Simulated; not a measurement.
## What Ca on a Be site does to Be

The reference is a 16-atom supercell of Be in the hcp (Mg type) structure (space group P6_3/mmc, No. 194; a = 2.2647 Å, c = 3.5612 Å) at its relaxed geometry.

Modification: a neutral Ca on a Be site, atoms relaxed at fixed cell, starting from a slightly rattled geometry.

Method: plane-wave PAW DFT at the PBE level (unnamed code 420 eV), no spin-orbit coupling. k-mesh 9×9×9 (Γ-centred); smearing 0.05 eV (Fermi–Dirac).

```json
{
 "pressure": "27.0 GPa (base 0.0 GPa)"
}
```

Cost of the whole job for the changed cell (relaxation, final SCF and bands): around 21 core-minutes (rough).

The cell is small, so the values are those of an ordered compound at a high defect concentration; dilute-limit values will differ. The defect cell is not spin-polarised.
